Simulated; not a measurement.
CdS (P6_3mc), PBE with spin-orbit coupling, rigid bands: Condition of this run: uniaxial stress along c of -1.6 GPa (compression positive) (the target of the relaxation). band gap 1.13 eV, N_c = 1.26e18 cm⁻³ and N_v = 3.74e19 cm⁻³ at 300 K, conductivity masses along y (a = (4.09, 0.00, 0.00) Å; b = (-2.05, 3.54, 0.00) Å; c = (0.00, 0.00, 6.87) Å) of 0.150 mₑ (electrons) and 1.07 mₑ (holes). Take k_BT = 0.02585 eV.

Question: What built-in voltage has an abrupt junction with N_A = 1e17 and N_D = 1e17 cm⁻³, all dopants ionised?

Answer: V_bi = E_g/e − (k_BT/e) ln(N_c N_v/(N_A N_D)) = 1.13 − 0.02585 × 8.46 = 0.91 V. It follows the computed gap one for one.

Question: Find the intrinsic carrier density and the intrinsic Fermi level.

Answer: n_i = √(N_c N_v) exp(−E_g/2k_BT) = 6.86e18 × exp(−21.86) = 2.2e9 cm⁻³. The level lies (k_BT/2) ln(N_v/N_c) = 44 meV from mid-gap (positive towards the conduction band). Each 0.1 eV added to the gap lowers n_i by a factor of 6.9.

Question: What thermal injection velocity √(2k_BT/πm) limits a ballistic channel along the direction named?

Answer: 1.39e7 cm/s for electrons and 5.20e6 cm/s for holes, a ratio of √(m_h/m_e) = 2.67, for dilute carriers.

Rigid, parabolic bands with the computed gap; masses take one relaxation time for all states. Geometry: cell and atoms relaxed with PBEsol.
